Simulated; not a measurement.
Start of a relaxation of Al-slab on hBN (a run towards one local minimum of the spacing) (layers strained to one cell):

```yaml
crystal:
  lattice:
    - [7.52646, 0.00000, 0.00000]
    - [-3.76323, 6.51810, 0.00000]
    - [0.00000, 0.00000, 28.06300]
  atoms:
    - { symbol: B, position: [0.11111, 0.22222, 0.33852] }
    - { symbol: B, position: [0.11111, 0.55556, 0.33852] }
    - { symbol: B, position: [0.11111, 0.88889, 0.33852] }
    - { symbol: B, position: [0.44444, 0.22222, 0.33852] }
    - { symbol: B, position: [0.44444, 0.55556, 0.33852] }
    - { symbol: B, position: [0.44444, 0.88889, 0.33852] }
    - { symbol: B, position: [0.77778, 0.22222, 0.33852] }
    - { symbol: B, position: [0.77778, 0.55556, 0.33852] }
    - { symbol: B, position: [0.77778, 0.88889, 0.33852] }
    - { symbol: N, position: [0.22222, 0.11111, 0.33852] }
    - { symbol: N, position: [0.22222, 0.44444, 0.33852] }
    - { symbol: N, position: [0.22222, 0.77778, 0.33852] }
    - { symbol: N, position: [0.55556, 0.11111, 0.33852] }
    - { symbol: N, position: [0.55556, 0.44444, 0.33852] }
    - { symbol: N, position: [0.55556, 0.77778, 0.33852] }
    - { symbol: N, position: [0.88889, 0.11111, 0.33852] }
    - { symbol: N, position: [0.88889, 0.44444, 0.33852] }
    - { symbol: N, position: [0.88889, 0.77778, 0.33852] }
    - { symbol: Al, position: [0.19048, 0.23810, 0.41336] }
    - { symbol: Al, position: [0.33333, 0.66667, 0.41336] }
    - { symbol: Al, position: [0.47619, 0.09524, 0.41336] }
    - { symbol: Al, position: [0.61905, 0.52381, 0.41336] }
    - { symbol: Al, position: [0.76191, 0.95238, 0.41336] }
    - { symbol: Al, position: [0.90476, 0.38095, 0.41336] }
    - { symbol: Al, position: [0.04762, 0.80952, 0.41336] }
    - { symbol: Al, position: [0.00000, 0.00000, 0.49606] }
    - { symbol: Al, position: [0.14286, 0.42857, 0.49606] }
    - { symbol: Al, position: [0.28571, 0.85714, 0.49606] }
    - { symbol: Al, position: [0.42857, 0.28571, 0.49606] }
    - { symbol: Al, position: [0.57143, 0.71429, 0.49606] }
    - { symbol: Al, position: [0.71429, 0.14286, 0.49606] }
    - { symbol: Al, position: [0.85714, 0.57143, 0.49606] }
    - { symbol: Al, position: [0.95238, 0.19048, 0.57877] }
    - { symbol: Al, position: [0.09524, 0.61905, 0.57877] }
    - { symbol: Al, position: [0.23810, 0.04762, 0.57877] }
    - { symbol: Al, position: [0.38095, 0.47619, 0.57877] }
    - { symbol: Al, position: [0.52381, 0.90476, 0.57877] }
    - { symbol: Al, position: [0.66667, 0.33333, 0.57877] }
    - { symbol: Al, position: [0.80952, 0.76190, 0.57877] }
    - { symbol: Al, position: [0.19048, 0.23810, 0.66147] }
    - { symbol: Al, position: [0.33333, 0.66667, 0.66147] }
    - { symbol: Al, position: [0.47619, 0.09524, 0.66147] }
    - { symbol: Al, position: [0.61905, 0.52381, 0.66147] }
    - { symbol: Al, position: [0.76191, 0.95238, 0.66147] }
    - { symbol: Al, position: [0.90476, 0.38095, 0.66147] }
    - { symbol: Al, position: [0.04762, 0.80952, 0.66147] }
```

Computed with PBE+D3(BJ) (plane waves to 420 eV, PAW). No spin–orbit coupling. Its k-point mesh 5×5×1, Fermi–Dirac width 0.05 eV. A dipole correction is on.

Held fixed: the whole cell; x and y of atoms 33, 34, 35, 36, 37, 38, 39, 40, 41, 42, 43, 44, 45, 46 are held; free forces relaxed under 0.02 eV/Å.

**Question.** What does it relax into, and how much energy is released?

**Answer.** The energy falls by 6.821 eV, and the end has space group P3, which the start had and the run cannot lower; the largest move of an atom within the cell is 0.843 Å (N10).

```yaml
crystal:
  lattice:
    - [7.52646, 0.00000, 0.00000]
    - [-3.76323, 6.51810, 0.00000]
    - [0.00000, 0.00000, 28.06300]
  atoms:
    - { symbol: B, position: [0.11102, 0.22222, 0.30874] }
    - { symbol: B, position: [0.11118, 0.55560, 0.30898] }
    - { symbol: B, position: [0.11120, 0.88898, 0.30874] }
    - { symbol: B, position: [0.44439, 0.22227, 0.30904] }
    - { symbol: B, position: [0.44440, 0.55558, 0.30898] }
    - { symbol: B, position: [0.44442, 0.88882, 0.30898] }
    - { symbol: B, position: [0.77773, 0.22211, 0.30904] }
    - { symbol: B, position: [0.77789, 0.55561, 0.30904] }
    - { symbol: B, position: [0.77778, 0.88880, 0.30874] }
    - { symbol: N, position: [0.22223, 0.11123, 0.30849] }
    - { symbol: N, position: [0.22218, 0.44444, 0.30864] }
    - { symbol: N, position: [0.22227, 0.77782, 0.30864] }
    - { symbol: N, position: [0.55548, 0.11110, 0.30896] }
    - { symbol: N, position: [0.55562, 0.44452, 0.30896] }
    - { symbol: N, position: [0.55556, 0.77773, 0.30864] }
    - { symbol: N, position: [0.88877, 0.11100, 0.30849] }
    - { symbol: N, position: [0.88890, 0.44438, 0.30896] }
    - { symbol: N, position: [0.88900, 0.77777, 0.30849] }
    - { symbol: Al, position: [0.19044, 0.23789, 0.43437] }
    - { symbol: Al, position: [0.33333, 0.66667, 0.43434] }
    - { symbol: Al, position: [0.47712, 0.09505, 0.43413] }
    - { symbol: Al, position: [0.61793, 0.52288, 0.43413] }
    - { symbol: Al, position: [0.76211, 0.95255, 0.43437] }
    - { symbol: Al, position: [0.90495, 0.38207, 0.43413] }
    - { symbol: Al, position: [0.04745, 0.80956, 0.43437] }
    - { symbol: Al, position: [0.00000, 0.00000, 0.51664] }
    - { symbol: Al, position: [0.14272, 0.42855, 0.51661] }
    - { symbol: Al, position: [0.28583, 0.85728, 0.51661] }
    - { symbol: Al, position: [0.42858, 0.28557, 0.51659] }
    - { symbol: Al, position: [0.57145, 0.71417, 0.51661] }
    - { symbol: Al, position: [0.71443, 0.14301, 0.51659] }
    - { symbol: Al, position: [0.85699, 0.57142, 0.51659] }
    - { symbol: Al, position: [0.95238, 0.19048, 0.59636] }
    - { symbol: Al, position: [0.09524, 0.61905, 0.59633] }
    - { symbol: Al, position: [0.23810, 0.04762, 0.59636] }
    - { symbol: Al, position: [0.38095, 0.47619, 0.59633] }
    - { symbol: Al, position: [0.52381, 0.90476, 0.59633] }
    - { symbol: Al, position: [0.66667, 0.33333, 0.59636] }
    - { symbol: Al, position: [0.80952, 0.76190, 0.59636] }
    - { symbol: Al, position: [0.19048, 0.23810, 0.67884] }
    - { symbol: Al, position: [0.33333, 0.66667, 0.67885] }
    - { symbol: Al, position: [0.47619, 0.09524, 0.67884] }
    - { symbol: Al, position: [0.61905, 0.52381, 0.67884] }
    - { symbol: Al, position: [0.76190, 0.95238, 0.67884] }
    - { symbol: Al, position: [0.90476, 0.38095, 0.67884] }
    - { symbol: Al, position: [0.04762, 0.80952, 0.67884] }
```
